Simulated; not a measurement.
For NiAs-type CoSb, PBEsol (PAW) gives:

```
Quantity                         Result
------------------------------  -------
equilibrium lattice constant a  3.825 Å
c axis length                   5.119 Å
bulk modulus                    152 GPa
```

### Question
What does r²SCAN+SOC (PAW) give for the same quantities?

### Answer

- lattice constant a: 3.849 Å (grows by 0.6 %)
- lattice parameter c: 5.155 Å (rises by 0.7 %)
- bulk modulus: 144 GPa (decreases by 5.3 %)

Changes are worked out from the printed values.

Unless a cell is named, each level is at its own relaxed cell (PBEsol 16.21, r²SCAN+SOC 16.53 Å³/atom).

Both levels describe non-magnetic CoSb: PBEsol was run without spin, and the r²SCAN+SOC state has zero moments on all sites.

The program's density-functional and Hartree–Fock values are scalar-relativistic unless marked +SOC, with PAW data made under PBE.
